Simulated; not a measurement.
Unnamed-code run on CaSe (Fm-3m, 2 atoms in the cell): self-consistent single point.

Level of theory: PBE with spin-orbit coupling, PAW files (plane waves; the unnamed code).

```xyz
2
Lattice="0.0000 3.0400 3.0400 3.0400 0.0000 3.0400 3.0400 3.0400 0.0000" Properties=species:S:1:pos:R:3 pbc="T T T"
Ca     0.0000     0.0000     0.0000
Se     3.0400     3.0400     3.0400
```

Reference input (self-consistent single point, DFT, PBE, plane waves, PAW files): kpoints.mp_grid.grid = 6 6 6; hamiltonian.xc = pbe; hamiltonian.pseudopotentials = {kind: paw} (the program's default PAW files); scf.occupations.method = fixed. This run's input differs from it in these lines:

Unnamed-code input:
```diff
@@ -12,3 +12,6 @@
   xc: pbe
-  pseudopotentials: { paw: { folder: ./paw }, kind: paw }
+  pseudopotentials: { paw: { folder: ./paw }, kind: paw_fr }
+magnetization:
+  noncollinear: true
+  spin_orbit: true
 scf:
```

Output, abridged:

```
SCF iter   1: F=—  HF=-7291.284746 eV  |F-HF|=—  |Δ(HF+E_count)|=         —  Δρ=5.88e-2  dr2=3.29e0  dr2_m=0.00e0 (ungated)  ethr=3.10e-3  |M|=0.00e0 ∫|m|=0.00e0 μB  |m|>n=0.0e0 m-floor=0.0e0 τ_xc=0.0e0  β_m=0.30  ⟨swp⟩=11.1  Hψ=1913  notcnv=0  defer=80
all-band conjugate gradients solve this SCF's bands
preconditioner: auto → none
   [... lines left out ...]
SCF iter   6: F=—  HF=-7290.186133 eV  |F-HF|=—  |Δ(HF+E_count)|=   2.93e-5  Δρ=1.11e-4  dr2=3.38e-6  dr2_m=0.00e0 (ungated)  ethr=2.64e-7  |M|=0.00e0 ∫|m|=0.00e0 μB  |m|>n=0.0e0 m-floor=0.0e0 τ_xc=0.0e0  β_m=0.76  ⟨swp⟩=3.6  Hψ=528  notcnv=0  defer=68
SCF iter   7: F=-7290.186136 eV  HF=-7290.186136 eV  |F-HF|=2.63e-9  |Δ(HF+E_count)|=   2.73e-6  Δρ=1.33e-5  dr2=7.48e-8  dr2_m=0.00e0 (ungated)  ethr=3.85e-10  |M|=0.00e0 ∫|m|=0.00e0 μB  |m|>n=0.0e0 m-floor=0.0e0 τ_xc=0.0e0  ⟨swp⟩=12.8  Hψ=2140  notcnv=0
SCF 1 converged in 7 iterations: F = -7290.186136 eV  dr2 = 7.48e-8
Magnetization: |M| = 0.0000 μB,  M = (+0.0000, +0.0000, +0.0000) μB
Absolute magnetization: 0.0000 μB (∫|m|)
  site 0: m = (+0.0000, +0.0000, +0.0000) μB, |m| = 0.0000 μB  (R = 1.25 Å)
  site 1: m = (+0.0000, +0.0000, +0.0000) μB, |m| = 0.0000 μB  (R = 1.25 Å)
Free energy (F): -7290.186136 eV
Internal energy: -7290.186136 eV  (E = F + TS)
E sigma→0 (E₀):  -7290.186136 eV
Fermi energy:    6.129673 eV
--- Forces (eV/Å), atoms counted from 1 ---
  atom   1  Ca     0.00000000    -0.00000000    -0.00000000
  atom   2  Se     0.00000000    -0.00000000     0.00000000
--- Stress (GPa, compression-positive) ---
       -2.561026      -0.000000       0.000000
        0.000000      -2.561026      -0.000000
       -0.000000      -0.000000      -2.561026
  P = ⅓ Tr σ = -2.5610 GPa (-25.610 kbar)
  The stress holds the Pulay correction. Without it, at fixed plane waves, as pw.x and ABINIT print it: P = -2.5660 GPa
```

The run converged in 7 iterations. Against the reference run the pressure moves little (-2.57 to -2.56 GPa) and the gap on the mesh goes from 2.204 to 2.073 eV.

The starting cell comes from a database of computed structures (which also holds hypothetical and non-ambient phases and stackings), without a prior relaxation at this level. Its lattice was rescaled by a random factor within 2.5 % of one. The unnamed code's pressure includes its estimate of the finite-basis (Pulay) stress.
